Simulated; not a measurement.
Short convergence ladders for NiRh (R-3m, 2 atoms in the cell)

```yaml
crystal:
  lattice:
    - [1.31807, 0.76099, 4.12404]
    - [-1.31807, 0.76099, 4.12404]
    - [0.00000, -1.52198, 4.12404]
  atoms:
    - { symbol: Ni, position: [0.00000, 0.00000, 0.00000] }
    - { symbol: Rh, position: [0.50000, 0.50000, 0.50000] }
```

Base method: LDA (PW92), default PAW files made with PBE (plane waves).

Base settings: basis.ecutwfc = 30.9 Ry; kpoints.mp_grid.grid = 14 14 14; hamiltonian.xc = lda; hamiltonian.pseudopotentials = {kind: paw} (the program's default PAW files); scf.occupations.method = gaussian; scf.occupations.width = 0.0073 Ry.

Core times come from one kind of shared machine, to one figure; runs under 30 s give none.

**Zone-centre phonons against the cutoff**

In this ladder: phonons.method = dfpt.

The mesh stays at the base's, so the ladder's end is converged at best in this setting alone.

Frequencies are those of the unrelaxed cell, without the LO-TO term of polar crystals.

Only quantities that move along the ladder and can be compared are tabulated.

```csv
basis.ecutwfc,highest zone-centre frequency (cm⁻¹),core time / last (rough)
15.4 Ry,0.0,0.5
21.7 Ry,272.0,0.5
30.9 Ry,257.8,0.6
46.3 Ry,257.7,1
```

The 0.0 at 15.4 Ry is an artefact of the low cutoff: no optical mode has a real, positive frequency there, so the highest value left is that of the acoustic modes.

Coarsest basis.ecutwfc that holds the highest zone-centre frequency within 2 cm⁻¹ of the last step, with all finer ones: 30.9 Ry; the step before is off by 14 cm⁻¹.

**Zone-centre phonons against the mesh**

In this ladder: phonons.method = dfpt.

Frequencies are those of the unrelaxed cell, without the LO-TO term of polar crystals.

Only quantities that move along the ladder and can be compared are tabulated.

| kpoints.mp_grid.grid | highest zone-centre frequency (cm⁻¹) |
|---|---|
| 4 4 4 | 273.7 |
| 5 5 5 | 260.6 |
| 6 6 6 | 255.0 |
| 9 9 9 | 251.3 |
| 17 17 17 | 257.1 |

Coarsest kpoints.mp_grid.grid that holds the highest zone-centre frequency within 10 cm⁻¹: not settled: the last two steps still differ by 5.8 cm⁻¹, over half the tolerance, so the ladder does not show it.

**The force threshold of a relaxation**

On NiRh (R3m, 2 atoms in the cell): one atom moved by 0.15 angstrom.

In this ladder: relax = atoms.

The mesh stays at the base's, so the ladder's end is converged at best in this setting alone.

Only quantities that move along the ladder and can be compared are tabulated.

```tsv
relax.f_tol	largest force left (eV/Å)	relaxation steps	core time / last (rough)
0.2 eV/Å	0.0089	3	0.4
0.05 eV/Å	0.0089	4	0.5
0.02 eV/Å	0.0089	4	0.5
0.001 eV/Å	0.0000	6	1
```

Coarsest relax.f_tol here that leaves no force above 0.005 eV/Å: 0.001 eV/Å; the three looser thresholds all end with 0.0089 eV/Å.

On the base run: the starting cell comes from a database of computed structures (which also holds hypothetical and non-ambient phases and stackings), without a prior relaxation at this level. Its lattice was rescaled by up to half a per cent. Spin polarisation is off. In the base run, with a pressure of about -12 GPa the cell is away from its equilibrium volume at this level.

Keys are those of the program.
